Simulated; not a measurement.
The starting structures come from a database of crystals and need not be the phases stable at ambient conditions.

```xyz
4
Lattice="4.0148 0.0000 0.0000 -2.0074 3.4769 0.0000 0.0000 0.0000 5.0198" Properties=species:S:1:pos:R:3 pbc="T T T"
Fe     0.0000     0.0000     0.0000
Fe     0.0000     0.0000     2.5099
Sb     2.0074     1.1590     1.2549
Sb     0.0000     2.3180     3.7648
```

Space group of this cell: P6_3/mmc, NiAs type. The cell is taken as given; by LDA its mean pressure is -9.4 GPa.

Signs of the converged moments (0: under 0.4 μB), in the order of the atoms: + + 0 0.

The run converged to a collinear ferromagnetic order, which did not keep the starting moments and was not compared with other orders; real FeSb is antiferromagnetic. The moments are laid along axes of the conventional cell, in Cartesian components: c = (0.00, 0.00, 1.00); a = (1.00, 0.00, 0.00); a+2b = (0.00, 1.00, 0.00). Mesh 18×18×10, Fermi-Dirac width 0.05 eV; energies are free energies at that width, and shape anisotropy is left out.

**Question.** Estimate the easy direction and the energies of the other directions that the program with LDA with self-consistent spin-orbit coupling returns for this system.

**Answer.** Lowest: in the plane, a and a+2b alike within 0.02 meV. E(a) − E(c) = -0.68 meV a cell (-1.6 MJ/m³); E(a+2b) − E(c) = -0.68 meV a cell (-1.6 MJ/m³).
